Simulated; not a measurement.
Cell and atoms of amorphous germanium oxide (Ge18O36):

```
GeO2
1.0
    9.68464     0.00000     0.00000
    0.00000     9.68464     0.00000
    0.00000     0.00000     9.68464
Ge O
18 36
Direct
  0.28546   0.66806   0.52182
  0.28349   0.20882   0.01191
  0.88027   0.31071   0.74252
  0.15921   0.22727   0.59582
  0.79151   0.78379   0.35237
  0.82086   0.99537   0.82316
  0.61218   0.97879   0.56084
  0.11037   0.16300   0.26386
  0.66164   0.28513   0.47424
  0.11804   0.82437   0.28646
  0.66099   0.46126   0.90903
  0.11844   0.90893   0.96039
  0.35562   0.41134   0.74749
  0.57697   0.58097   0.40852
  0.77719   0.23988   0.16985
  0.29077   0.93172   0.69636
  0.59808   0.71024   0.11618
  0.56769   0.01280   0.04766
  0.76626   0.75982   0.17176
  0.77226   0.96117   0.64971
  0.10329   0.79613   0.10474
  0.27157   0.35700   0.90448
  0.75516   0.33006   0.32519
  0.95894   0.84333   0.37819
  0.46410   0.69230   0.49844
  0.54351   0.42244   0.48903
  0.81798   0.46614   0.81414
  0.95195   0.18331   0.16994
  0.21305   0.82623   0.57148
  0.75303   0.62492   0.43755
  0.17061   0.06986   0.68739
  0.79021   0.25667   0.59669
  0.96242   0.88871   0.86575
  0.14637   0.08620   0.99885
  0.67341   0.94517   0.91643
  0.67418   0.08918   0.17466
  0.18488   0.99618   0.29783
  0.32924   0.29032   0.61232
  0.53467   0.40544   0.78777
  0.05310   0.33737   0.69701
  0.48936   0.85916   0.11110
  0.27362   0.56218   0.67500
  0.52809   0.58619   0.23171
  0.60904   0.62972   0.95314
  0.55897   0.13687   0.48574
  0.44679   0.13208   0.97976
  0.65197   0.88977   0.40594
  0.85825   0.17144   0.86141
  0.08637   0.23643   0.43006
  0.26449   0.85725   0.86195
  0.47206   0.94218   0.67435
  0.69435   0.35374   0.05237
  0.24548   0.26145   0.18395
  0.20218   0.67077   0.35272
```

Methods: PBE, scalar-relativistic without spin-orbit coupling; HSE06, scalar-relativistic without spin-orbit coupling. Neutral PBE cell, relaxed on the zone centre alone; sampling for its pressure and energy: a 2×2×2 Γ-centred mesh; Fermi-Dirac width 0.02 eV; no spin polarisation. Exact exchange is cut at the faces of this 10 Å cell, which leaves hybrid gaps a finite-size error.

A CHGNet melt-quench gave the starting glass, which DFT then relaxed. O atoms were pushed apart under 1.9 Å during the dynamics, to hinder bonds among them. It is the lowest in DFT energy of 2 quenches. It is a model cell: composition and starting density were chosen by hand, and all elements were melted together. No dispersion term was used. Its density started from a set value of 3.71 and ended at 3.44 g/cm³. Cooling (nominally 84 K/ps over its main leg) ran many orders faster than in experiment, which tends to leave more defects and strain. One small periodic cell is one sample of the glass; other quenches scatter about these values. The volume was free in the relaxation, at fixed shape.

Give the pressure, the energy against reference phases and the spacing of the highest filled and lowest empty levels.


| Quantity | Value |
|---|---|
| Pressure on a 2×2×2 Γ-centred mesh | 0.02 GPa |
| Largest force and stress component on that mesh (the relaxation ran on the zone centre alone) | 0.04 eV/Å and 2.3 GPa |
| Energy relative to quartz-type GeO2 (lowest mix at this level among the phases computed, not always the ambient ones) | 0.085 eV/atom |
| Level gap on a 2×2×2 Γ-centred mesh (PBE) | 2.74 eV |
| Level gap at the zone centre (PBE) | 2.77 eV |
| Level gap at the zone centre (HSE06) | 4.59 eV |
| Distance between the nearest levels spread over more than a fifth of the atoms or a third of the atoms of their main element (six at least) (PBE, zone centre) | 2.85 eV |

At PBE and the zone centre, how localised are the states just below and above the Fermi level (participation number: the atoms over which a state spreads)?

The highest filled state is spread over 9.5 atoms' worth, largest on O47, with weights by element (charge in smoothed Voronoi cells) O 0.97, Ge 0.03. The lowest empty state is spread over 45.3 atoms' worth, largest on Ge1, with weights by element (charge in smoothed Voronoi cells) O 0.62, Ge 0.38.

At PBE the levels at the filled edge of the gap are localised (band-tail or defect states).

Cut-offs for bonds: Ge-Ge 2.81 Å, Ge-O 2.04 Å, O-O 1.58 Å. Two cations that share two anions don't count as bonded, nor two that share one unless they lie closer than Ge-Ge 2.57 Å.

Added carriers, by the program with PBE, scalar-relativistic without spin-orbit coupling on the zone centre alone. Charged cells keep the cell fixed and stand in a uniform background, with no image correction, at a width of 0.01 eV; where the count is odd the moment is locked at 1 μB, unless the neutral cell bore moments. Each starts from the undistorted neutral geometry alone. PBE's self-interaction favours spread-out carriers, so it can miss traps that a hybrid finds.

What happens at PBE when the cell takes an extra electron and the atoms relax?

Relaxation lowers the charged cell by 0.03 eV. The largest moves are O31 0.07 Å, O38 0.06 Å, O22 0.06 Å, O48 0.05 Å. The level that holds the added charge spreads over 43.7 atoms' worth, most on Ge1 (weight 0.06): a carrier spread over the cell. No bond crosses its cut-off with a change of over 0.15 Å. Made neutral again at that geometry, the cell lies +0.04 eV from the neutral start.

What happens at PBE when the cell takes a hole and the atoms relax?

Relaxation lowers the charged cell by 0.09 eV. The largest moves are O32 0.27 Å, O26 0.24 Å, O23 0.24 Å, O45 0.23 Å. The level that was emptied spreads over 12.5 atoms' worth, most on O47 (weight 0.17): a partly localised carrier. No bond crosses its cut-off with a change of over 0.15 Å. Made neutral again at that geometry, the cell lies +0.15 eV from the neutral start.
